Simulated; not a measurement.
This input is the reference run, HgSe in the zinc blende structure (space group F-43m, No. 216), computed with DFT with PBE, PAW potentials and a 420 eV plane-wave cutoff, scalar-relativistic without spin-orbit coupling:

Input:
```yaml
crystal:
  lattice:
    - [0, 3.1299926064, 3.1299926064]
    - [3.1299926064, 0, 3.1299926064]
    - [3.1299926064, 3.1299926064, 0]
  atoms:
    - { symbol: Hg, position: [0, 0, 0] }
    - { symbol: Se, position: [0.75, 0.75, 0.75] }
basis: { ecutwfc: 420, ecutrho_ratio: 4, xc_grid: 2, fft_grid_basis: typed }
kpoints: { mp_grid: { grid: [13, 13, 13] } }
hamiltonian:
  xc: pbe
  dispersion: none
  pseudopotentials: { kind: paw }
scf: { occupations: { method: fermi_dirac, width: 0.05 }, convergence: { dr2_threshold: 0.0000000002 } }
output: { forces: true, stress: true }
checkpoint: { write: state.ck, write_every: 1000 }
```

Problem. Write the input for this change: compressive biaxial strain of 1.25 % in the plane normal to [111], as in epitaxy on a mismatched substrate; the out-of-plane cell vector and the atoms relax.

Solution. 
Input:
```yaml
crystal:
  lattice:
    - [4.3711470192, 0, 0]
    - [2.1855735096, 3.7855243623, 0]
    - [2.1855735096, -1.2618414541, 3.6367929237]
  atoms:
    - { symbol: Hg, position: [0, 0, 0] }
    - { symbol: Se, position: [0.5, 0.75, 0.25] }
basis: { ecutwfc: 420, ecutrho_ratio: 4, xc_grid: 2, fft_grid_basis: typed }
kpoints: { mp_grid: { grid: [13, 13, 13] } }
hamiltonian:
  xc: pbe
  dispersion: none
  pseudopotentials: { kind: paw }
scf: { occupations: { method: fermi_dirac, width: 0.05 } }
relax: { f_tol: 0.005, max_steps: 50, cell: { stress_tol: 0.01, fix: [a, b, gamma] } }
output: { forces: true, stress: true }
checkpoint: { write: state.ck, write_every: 1000 }
```
This is the input that was run; other choices of cell and start would serve too.

Whether these cells are dynamically stable was not tested. The final runs are not spin-polarised.
